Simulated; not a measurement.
# SrTe: response to strain

The parent structure is SrTe in the rock salt structure (space group Fm-3m, No. 225; a = 6.7190 Å). Axes: x, y, z lie along the cube axes.

Strains are applied to the cell and any free atomic positions relax; under biaxial strain the out-of-plane vector relaxes too.

All numbers come from Kohn–Sham DFT with the PBE functional, run with PAW and 420 eV plane waves, no SOC.

Notes on the quantities. energy relative to the base: free energy F.

```tsv
biaxial strain, plane normal [001], relaxed out of plane (%)	energy relative to the base (meV/atom)
-3	19.8
-2.5	?
-2	8.4
-1.5	4.6
-1	2.0
-0.5	0.5
0	0.0
```

Q: Fit ΔE = Aε² + Bε³ (ε in %) to the rows shown and predict the withheld row.

A: Least squares on the printed values gives A = 1.90 and B = -0.10 meV/atom (largest residual 0.0 meV/atom); this predicts 13.4 meV/atom, and the run gives 13.5 meV/atom, in agreement.

No phonon test of stability was made.
